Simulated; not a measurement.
Rock-salt LaN

The numbers are results of RPBE (PAW), not measurements.

Settings: plane-wave cutoff 520 eV, 12×12×12 k mesh, Fermi–Dirac smearing 0.01 eV, scalar-relativistic PAW data made under PBE.

Cell: relaxed at this level.

```json
{
 "equilibrium_volume_per_atom": "19.11 Å³/atom",
 "bulk modulus B0": "115 GPa",
 "band_gap": "0.12 eV",
 "Γ–Γ gap": "3.20 eV",
 "equilibrium_lattice_constant_a": "5.347 Å",
 "pressure derivative B′ of the bulk modulus": "3.9"
}
```

Spin–orbit coupling is not included; it can close the smallest gap of 0.12 eV.

The computed numbers hold no vibrational or temperature effects.

The program is an electronic-structure code.
